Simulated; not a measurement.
# C: band gap against strain

C (diamond, Fd-3m, 5.695 Å³/atom at rest) under an equal strain ε in the (001) plane with the normal axis free, as in a coherent film. PBE in a plane-wave DFT program (PAW, default set), 420 eV, 16×16×16 Γ-centred mesh, Fermi-Dirac smearing 0.05 eV; ions are relaxed within the symmetry of each cell. Gaps are the smallest over the k-mesh and a band path, without spin-orbit coupling; in all rows the valence edge lies at Γ and the conduction edge at about 1.3 Å⁻¹ from Γ.

Here s stands for strain and Eg for gap.

```csv
strain (%),gap (eV)
-3.00,?
-1.50,3.94
-1.00,4.01
-0.50,4.07
0.00,4.13
```

### Question
Using a straight line, estimate the missing Eg at s = -3.00 from the other rows, showing the fit.

### Answer
Means: s -0.75000, Eg 4.037. About the means, the sum of products is 0.15750 and the sum of squares of s is 1.2500; the slope is their ratio. Least squares gives Eg = 4.132 + 0.1260·s. Residuals (row less fit): -0.003, 0.004, 0.001, -0.002; standard error 0.004 (degrees of freedom: 2). Over these rows the gap moves by 13 ± 0.3 eV per unit strain. At the withheld row, Eg = 4.132 + 0.1260 × (-3.0) = 3.754 eV. The calculation gives 3.75 eV, which the fit meets to the printed digits. The row lies outside the fitted rows, so this is an extrapolation. The fitted rows scatter only by rounding.

Rows are the converged runs of the series near zero and its far end; series whose fitted rows scatter by over a few per cent of the range, as at a crossing or softening among them, aren't shown in this form. Most that stay on the fit to the last digits aren't either.
